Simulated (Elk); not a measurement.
Elk run on ZrC (I4mm, 2 atoms in the cell): self-consistent single point.

Level of theory: PBE, all-electron FP-LAPW, Elk's shipped species files, APW+lo basis with extra local orbitals (Elk 10.2.4).

The change in words: lattice scaled by 0.98; swidth: 0.00367493 Ha → 0.00183747 Ha. Reference geometry:
```xyz
2
Lattice="0.0000 2.3571 2.3571 2.3571 0.0000 2.3571 2.3571 2.3571 0.0000" Properties=species:S:1:pos:R:3 pbc="T T T"
Zr     0.0000     0.0000     0.0500
C      2.3571     2.3571     2.3571
```

Reference input (self-consistent single point, DFT, PBE, all-electron FP-LAPW, Elk's shipped species files, APW+lo basis with extra local orbitals): xctype = 20; rgkmax = 8; stype = 3; swidth = 0.00367493 Ha; ngridk = 6 6 6; gmaxvr = 16 1/bohr; nxlo = 2; lorbcnd = true; lmaxi = 3. This run's input differs from it in these lines:

```diff
@@ -25,6 +25,6 @@
 swidth
-  0.00367493
+  0.00183747
 
 scale
-  6.299160297
+  6.173177091
```

The program printed (abridged):

```
│ Self-consistent loop started │
│ Loop number : 1 │
 total energy                :     -3637.77027771
│ Loop number : 2 │
 total energy                :     -3637.91833282
RMS change in Kohn-Sham potential (target) :    2.106413231     (  0.1000000000E-05)
Absolute change in total energy (target)   :   0.1480551093     (  0.1000000000E-03)
│ Loop number : 3 │
 total energy                :     -3637.78748700
RMS change in Kohn-Sham potential (target) :    2.074667371     (  0.1000000000E-05)
Absolute change in total energy (target)   :   0.9383203450E-01 (  0.1000000000E-03)
│ Loop number : 4 │
   [... lines left out ...]
Absolute change in total energy (target)   :   0.3109862382E-03 (  0.1000000000E-03)
│ Loop number : 16 │
 total energy                :     -3637.46581445
RMS change in Kohn-Sham potential (target) :   0.4170911078E-06 (  0.1000000000E-05)
Absolute change in total energy (target)   :   0.1010060396E-03 (  0.1000000000E-03)
│ Loop number : 17 │
 total energy                :     -3637.46581945
RMS change in Kohn-Sham potential (target) :   0.2156079934E-06 (  0.1000000000E-05)
Absolute change in total energy (target)   :   0.2024899322E-04 (  0.1000000000E-03)
Convergence targets achieved

│ Loop number : 18 │

Energies :
 Fermi                       :     0.434176245695
 total energy                :     -3637.46581873

Density of states at Fermi energy :    4.790636978
 (states/Hartree/unit cell)

Estimated indirect band gap :   0.8060319716E-02
 from k-point     37 to k-point      7
Estimated direct band gap   :   0.1243981057E-01
 at k-point      7

Charges :
 core                        :    30.00000000
 valence                     :    16.00000000
 interstitial                :    2.990320753
 muffin-tins (core leakage)
  species :    1 (Zr)
   atom    1                 :    37.92963780     (  0.6175345383E-05)
  species :    2 (C)
   atom    1                 :    5.080041446     (  0.6943489261E-05)
 total in muffin-tins        :    43.00967925
 total calculated charge     :    46.00142721
 total charge                :    46.00000000
 error                       :   0.1427214248E-02

│ Self-consistent loop stopped │
```

The run converged in 18 iterations. The count includes the last loop, which Elk runs after its targets are met. 

The starting cell has typed, rounded lattice constants, without a prior relaxation at this level. Its lattice was rescaled by up to half a per cent. One atom was moved a little off its site on purpose. For this run, on top of that: lattice scaled by 0.98. Values depend on the basis (sphere radii, cutoffs, local orbitals), which need not be converged. The log's line on a gap gives a spacing of levels on this mesh, which the program prints for metals too. That spacing is wider than the smearing, so the density of states at the Fermi energy isn't converged either: it hangs on the mesh and the smearing width.
